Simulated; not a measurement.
Given:

```xyz
9
Lattice="0.0000 4.0572 4.0572 4.0572 0.0000 4.0572 4.0572 4.0572 0.0000" Properties=species:S:1:pos:R:3 pbc="T T T"
K      6.0858     6.0858     6.0858
K      2.0286     2.0286     2.0286
H      4.0572     4.0572     6.4742
H      4.0572     4.0572     1.6402
H      6.4742     4.0572     4.0572
H      1.6402     4.0572     4.0572
H      4.0572     6.4742     4.0572
H      4.0572     1.6402     4.0572
Pt     0.0000     0.0000     0.0000
```

No spin polarisation.

Method: r2SCAN, PAW, cutoff 500 eV, no spin-orbit coupling. Settings: 7×7×7 k-points, 0.05 eV Fermi–Dirac smearing.

Q: Predict the electron mass and gap character.

A: The electron mass is 0.50 mₑ along k, 0.59 mₑ across (at X) and the gap character is indirect, from a point on the K–Γ line (0.29 of the way from K) → X. The highest filled band at L lies only 0.004 eV lower.

Spin-orbit coupling, missing from the scalar runs, can matter with Pt. Effective masses come from finite differences of ±0.01 Å⁻¹. Along k means along the line from Γ to the band edge. Stability against distortions was not tested. The cell was made from Cs2PtH6 by this change: Cs → K; the result is a model cell, its experimental status unchecked.
